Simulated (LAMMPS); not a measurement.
Melts of Al (fcc) with 90 % of Al sites Cu cooled to 300 K at several rates.

All values are model results, not measurements: classical MD, pair style adp, file AlCu.adp (LAMMPS).

```tsv
cooling rate (K/s)	energy above the crystal	state	density	coordination number of Al by Cu	rough cost
1e+12	0.046 eV/atom	glass	8.07 g/cm³ (one sample)	11.0 (counted to 3.06 Å)	2.2 core-hours
1e+13	0.050 eV/atom	glass	8.07 g/cm³ (one sample)	11.1 (counted to 3.06 Å)	15 core-minutes
1e+14	0.064 eV/atom	glass	8.04 g/cm³ (one sample)	10.9 (counted to 3.10 Å)	10 core-minutes
```

The crystal is the fcc solid solution with Al and Cu placed at random, and both it and the glass are relaxed to 0 K for the energy. Each row has its own random crystal, and these differ in energy by about as much as the first two rows do.

Costs are rough and include melting and analysis.
